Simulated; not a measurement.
Take BeS in the zinc blende structure (space group F-43m, No. 216; a = 4.8760 Å) as the base. Axes: x, y, z lie along the cube axes.

It is then changed as follows: tensor shear ε_yz = +2.17 % (engineering shear γ = 0.0434); the atoms relax in the strained cell.

Levels (PAW): PBE (420 eV, scalar-relativistic without spin-orbit coupling); PBE+SOC (420 eV, with spin-orbit coupling).

The geometry is relaxed with PBE.

| Item | Value |
|---|---|
| PBE lowest conduction level above the VBM at special points | X 2.92 eV; T 2.98 eV; Σ₀ 4.02 eV; F₂ 4.02 eV |
| PBE width of the top valence band | 3.43 eV |
| PBE valence-band top at Γ | 0.00, -0.18, -0.31 eV |

Question: How does going to PBE+SOC change the lowest conduction level above the VBM at special points, width of the top valence band and valence-band top at Γ?

Answer: The lowest conduction level above the VBM at special points becomes X 2.91 eV; T 2.97 eV; Σ₀ 4.01 eV; F₂ 4.01 eV (PBE: X 2.92 eV; T 2.98 eV; Σ₀ 4.02 eV; F₂ 4.02 eV); the width of the top valence band hardly moves (3.43 eV against 3.44 eV); the valence-band top at Γ (three highest Kramers pairs, from the VBM) changes from 0.00, -0.18, -0.31 eV to 0.00, -0.18, -0.33 eV.

Single points use the geometry relaxed with PBE. Differences between runs with and without spin-orbit coupling are approximate. The levels and masses belong to the bands next to the band gap. No phonon test of stability was made. Labels are those of the standard path for the cell's own space group.
